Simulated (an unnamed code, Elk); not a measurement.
An Elk input for a self-consistent single point of YFe2 (Fd-3m, 6 atoms in the cell) (DFT, LDA (PW92), all-electron FP-LAPW, Elk's shipped species files, APW+lo basis with extra local orbitals):

```
tasks
  0

xctype
  3

spinpol
  .true.

reducebf
  0.8

tforce
  .true.

rgkmax
  8.0

gmaxvr
  18.0

lmaxapw
  10

lmaxo
  8

nxlo
  2

lorbcnd
  .true.

lradstp
  2

nrmtscf
  2.0

rmtscf
  0.96

lmaxi
  4

nempty
  12

stype
  0

swidth
  0.00999582

scale
  1.889726125

avec
    0.0000000000    3.6745900000    3.6745900000
    3.6745900000    0.0000000000    3.6745900000
    3.6745900000    3.6745900000    0.0000000000

atoms
  2   : nspecies
  'Y.in'   : spfname
  2   : natoms; atposl, bfcmt below
  0.2500000000  0.2500000000  0.2500000000    0.0 0.0 -1.0
  0.0000000000  0.0000000000  0.0000000000    0.0 0.0 -1.0
  'Fe.in'   : spfname
  4   : natoms; atposl, bfcmt below
  0.6250000000  0.6250000000  0.6250000000    0.0 0.0 -4.0
  0.1250000000  0.6250000000  0.6250000000    0.0 0.0 -4.0
  0.6250000000  0.6250000000  0.1250000000    0.0 0.0 -4.0
  0.6250000000  0.1250000000  0.6250000000    0.0 0.0 -4.0

ngridk
  5 5 5
```

**Question.** Give the unnamed-code input for the same structure, mesh, smearing and functional.

**Answer.** This is the input that was run; spellings and numerical settings could be chosen otherwise.

Unnamed-code input:
```yaml
crystal:
  lattice:
    - [0.000000, 3.674590, 3.674590]
    - [3.674590, 0.000000, 3.674590]
    - [3.674590, 3.674590, 0.000000]
  atoms:
    - { symbol: Y, position: [0.250000, 0.250000, 0.250000], spin: 1.0 }
    - { symbol: Y, position: [0.000000, 0.000000, 0.000000], spin: 1.0 }
    - { symbol: Fe, position: [0.625000, 0.625000, 0.625000], spin: 4.0 }
    - { symbol: Fe, position: [0.125000, 0.625000, 0.625000], spin: 4.0 }
    - { symbol: Fe, position: [0.625000, 0.625000, 0.125000], spin: 4.0 }
    - { symbol: Fe, position: [0.625000, 0.125000, 0.625000], spin: 4.0 }
kpoints:
  mp_grid: { grid: [5, 5, 5] }
hamiltonian:
  xc: lda
  pseudopotentials: { paw: { folder: ./paw }, kind: paw }
magnetization:
  spin_polarized: true
scf:
  occupations: { method: gaussian, width: 0.02 Ry }
output:
  forces: true
  eigenvalues: true
  stress: true
```

Basis, cutoffs, solver keys and any potentials are the target program's own. This input uses DFT, LDA (PW92), plane waves, PAW files made with PBE. LDA parametrisations can differ slightly between programs. The width in Ry is rounded to four decimals. Both were run: size of the net moment 1.09 μB/atom in Elk and 1.10 in the unnamed code.

On the unnamed code: the starting cell comes from a database of computed structures (which also holds hypothetical and non-ambient phases and stackings), without a prior relaxation at this level. The magnetic order is the one reached from the typed start; others were not searched systematically. The program warned that a starting moment was not kept. With a pressure of about -14 GPa the cell is away from its equilibrium volume at this level.

On Elk: the starting cell comes from a database of computed structures (which also holds hypothetical and non-ambient phases and stackings), without a prior relaxation at this level. The magnetic order is the one reached from the typed start; others were not searched systematically. Values depend on the basis (sphere radii, cutoffs, local orbitals), which need not be converged.
